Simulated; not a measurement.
Take BN in the wurtzite structure (space group P6_3mc, No. 186; a = 2.5232 Å, c = 4.1751 Å) as the base. Axes: x lies along a and z along c of the hexagonal cell.

Computed with LDA, no SOC.

For the base:

```
Quantity                        Result
-----------------------------  -------
Shortest interatomic distance  1.548 Å
Band gap                       4.93 eV
```

One thing is altered: the cell is stretched by 1.80 % along x with no lateral relaxation, atoms relaxed at fixed cell.

**Question.** What happens to the shortest interatomic distance, band gap and stress?

**Answer.** The shortest interatomic distance rises by 0.003 Å (1.548 Å → 1.551 Å); the band gap rises by 0.01 eV (4.93 eV → 4.94 eV); the stress (xx, yy, zz, yz, xz, xy; compression positive) amounts to (-16.79, -2.53, -1.14, 0.00, 0.00, 0.00) GPa.

The cells carry an imposed strain or load. No phonon test of stability was made.
